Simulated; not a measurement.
**What H interstitial (started 2.19 Å from the nearest host atom) does to PtS2**

Consider a 24-atom supercell of PtS$_{2}$ in the CdI2 type structure (space group P-3m1, No. 164; a = 3.559 Å, c = 4.385 Å; layered) at its relaxed geometry. This level pulls the layers much too close together: c is far shorter than in real PtS$_{2}$, and the host comes out without a gap, though the real crystal is a semiconductor. The site and pressure below are those of H in this compressed gap between layers.

Modification: a neutral H interstitial (started 2.19 Å from the nearest host atom), atoms relaxed at fixed cell, starting from a slightly rattled geometry.

Method: PBEsol-D3(BJ) (PAW, spin-orbit coupling left out). Settings: 6×6×5 k-points, 0.05 eV Fermi–Dirac smearing.

```csv
quantity,base,changed,shift
pressure,0.0 GPa,2.0 GPa,+2.0 GPa
largest displacement of a host atom from its site in the perfect cell,–,0.46 Å,–
final site of the added atom,–,1 S at 1.52 Å and 1 Pt at 1.67 Å (bent),–
```

In so small a cell the defect repeats every few ångströms: this is an ordered compound, not a dilute defect. All final runs are without spin polarisation. The defect cell is not spin-polarised.
